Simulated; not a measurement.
PtSe2 monolayer (PtSe2 octahedral (1T)), on its own PBE+D3(BJ) lattice.

```xyz
3
Lattice="3.7067 0.0000 0.0000 -1.8534 3.2101 0.0000 0.0000 0.0000 20.6200" Properties=species:S:1:pos:R:3 pbc="T T T"
Se     1.8534     1.0700     8.9853
Pt     0.0000     0.0000    10.3100
Se     0.0000     2.1401    11.6347
```

Values marked by level come from PBE+D3(BJ) (plane waves to 420 eV, PAW); PBE+D3(BJ) with spin-orbit coupling (plane waves to 420 eV, PAW). Geometries and values that name no level are of the first. Values not marked SOC have no spin–orbit coupling; PBE gaps are too small against experiment. Its k-point mesh 12×12×1, Fermi–Dirac width 0.01 eV.

All levels ran on one geometry.

```
level       mesh  gap (eV)
-------  -------  --------
PBE      12×12×1      1.35
PBE+SOC  12×12×1      1.18
```
